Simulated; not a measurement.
## Pressure series in LiNbO2

Start from LiNbO2 (space group P6_3/mmc, No. 194; a = 2.8921 Å, c = 10.3926 Å).

Cell and atoms are relaxed at each pressure.

Levels (PAW): PBEsol (420 eV, no spin-orbit coupling); HSE06 (420 eV, without spin-orbit coupling).

Band gaps by level, all at the geometries relaxed with PBEsol:

| case | PBEsol | HSE06 |
|---|---|---|
| base | 1.66 eV | 2.43 eV |
| pressure −2 GPa | 1.65 eV | 2.42 eV |
| pressure 0.3 GPa | 1.67 eV | 2.43 eV |
| pressure 0.7 GPa | 1.67 eV | 2.44 eV |
| pressure 3 GPa | 1.68 eV | 2.45 eV |
| pressure 5 GPa | 1.69 eV | ? |
| pressure 7.5 GPa | 1.70 eV | 2.47 eV |
| pressure 10 GPa | 1.71 eV | ? |

Task: Complete the table.

Result: 
- pressure 5 GPa, HSE06: 2.46 eV
- pressure 10 GPa, HSE06: 2.49 eV

Single points use the geometry relaxed with PBEsol. Load acts through the strain it causes; cell and atoms are relaxed under it. No phonon test of stability was made. Competing high-pressure phases were not computed.
